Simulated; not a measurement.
C (diamond, lowered to Imma by the stress), r2SCAN, rigid bands: Condition of this run: biaxial stress in (110) of -22 GPa (compression positive) (the target of the relaxation). band gap 4.11 eV, N_c = 3.53e19 cm⁻³ and N_v = 1.12e19 cm⁻³ at 300 K, conductivity masses along x (a = (-0.02, 1.79, 1.81) Å; b = (1.79, -0.02, 1.81) Å; c = (1.77, 1.77, 0.00) Å) of 0.474 mₑ (electrons) and 0.443 mₑ (holes). Take k_BT = 0.02585 eV.

Question: Find the intrinsic carrier density and the intrinsic Fermi level.

Answer: n_i = √(N_c N_v) exp(−E_g/2k_BT) = 1.99e19 × exp(−79.49) = 6.0e-16 cm⁻³. The level lies (k_BT/2) ln(N_v/N_c) = -15 meV from mid-gap (positive towards the conduction band). Each 0.1 eV added to the gap lowers n_i by a factor of 6.9.

Question: A film of it is 3 nm thick, with its normal along the direction named. Estimate the confinement energies in an infinite well.

Answer: ħ²π²/(2m t²) = 0.376 eV·nm²/(m/mₑ × t²) gives 88.1 meV for electrons and 94.3 meV for holes, so the gap would widen to about 4.29 eV. Finite barriers and nonparabolic bands lower this, and with several valleys or bands the heaviest mass along the normal sets the lowest level, not this average.

Question: What thermal injection velocity √(2k_BT/πm) limits a ballistic channel along the direction named?

Answer: 7.81e6 cm/s for electrons and 8.08e6 cm/s for holes, a ratio of √(m_h/m_e) = 0.967, for dilute carriers in a single band with the conductivity mass. With several valleys or bands of unlike mass this is only an estimate.

Rigid, parabolic bands with the computed gap; masses take one relaxation time for all states. Spin-orbit coupling is left out. Geometry: cell and atoms relaxed with PBEsol.
